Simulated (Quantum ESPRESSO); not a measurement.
Short convergence ladders for ZnTe (F-43m, 2 atoms in the cell)

```yaml
crystal:
  lattice:
    - [-3.04085, 0.00000, 3.04085]
    - [0.00000, 3.04085, 3.04085]
    - [-3.04085, 3.04085, 0.00000]
  atoms:
    - { symbol: Zn, position: [0.00000, 0.00000, 0.00000] }
    - { symbol: Te, position: [0.25000, 0.25000, 0.25000] }
```

Base method: PBE, SSSP 1.1.2 efficiency (PBE) pseudopotentials (plane waves; Quantum ESPRESSO).

Base settings: ecutwfc = 50 Ry; ecutrho = 400 Ry; occupations = smearing; smearing = fd; degauss = 0.0036749 Ry; potentials = {Zn: Zn_pbe_v1.uspp.F.UPF, Te: Te_pbe_v1.uspp.F.UPF}; K_POINTS = automatic 3 3 3 0 0 0; conv_thr = 1e-11 Ry.

Core times come from one kind of shared machine, to one figure; runs under 30 s give none.

**Zone-centre phonons against the SCF threshold**

In this ladder: occupations = fixed; smearing = default; degauss = default; nbnd = 21; ph.x.tr2_ph = 1e-14; ph.x.fildyn = dyn.G; ph.x.epsil = true; dynmat.x.fildyn = dyn.G; dynmat.x.asr = simple.

The mesh stays at the base's, which is unshifted and far too coarse for these quantities: the mean ε∞ of 25.114 and the Born charge of 3.739 e at the ladder's end are artefacts of it, not properties of ZnTe (the shifted meshes below end at 8.895 and 1.996 e). The ladder shows only how the values on this mesh settle with conv_thr.

Only quantities that move along the ladder and can be compared are tabulated; the gap is left out on so coarse a mesh.

| conv_thr | largest Born charge (mean of the diagonal) (e) | mean ε∞ |
|---|---|---|
| 7.3e-05 Ry | 3.729 | 25.063 |
| 7.3e-07 Ry | 3.740 | 25.127 |
| 7.3e-09 Ry | 3.739 | 25.109 |
| 7.3e-11 Ry | 3.739 | 25.114 |
| 7.3e-13 Ry | 3.739 | 25.114 |

Coarsest conv_thr that holds the mean ε∞ within 0.01 of the last step, with all finer ones: 7.3e-09 Ry; the step before is off by 0.013.

Coarsest conv_thr that holds the largest Born charge (mean of the diagonal) within 0.005 e of the last step, with all finer ones: 7.3e-07 Ry; the step before is off by 0.010 e.

**The dielectric constant against shifted meshes**

In this ladder: occupations = fixed; smearing = default; degauss = default; nbnd = 21; ph.x.tr2_ph = 1e-14; ph.x.trans = false; ph.x.epsil = true; ph.x.zeu = true.

Only quantities that move along the ladder and can be compared are tabulated.

| K_POINTS | largest Born charge (mean of the diagonal) (e) | mean ε∞ | core time / last (rough) |
|---|---|---|---|
| automatic 3 3 3 1 1 1 | 2.131 | 10.031 | 0.1 |
| automatic 5 5 5 1 1 1 | 2.005 | 8.991 | 0.3 |
| automatic 7 7 7 1 1 1 | 1.996 | 8.901 | 0.4 |
| automatic 9 9 9 1 1 1 | 1.996 | 8.895 | 1 |

Coarsest K_POINTS that holds the mean ε∞ within 0.05 of the last step, with all finer ones: automatic 7 7 7 1 1 1, at about 0.4 of the last step's time; the step before is off by 0.096.

Coarsest K_POINTS that holds the largest Born charge (mean of the diagonal) within 0.01 e of the last step, with all finer ones: automatic 5 5 5 1 1 1, at about 0.3 of the last step's time; the step before is off by 0.13 e.

On the base run: the starting cell has typed, rounded lattice constants, without a prior relaxation at this level. Its lattice was rescaled by up to half a per cent. In the base run, with a pressure of about 4 GPa the cell is away from its equilibrium volume at this level.
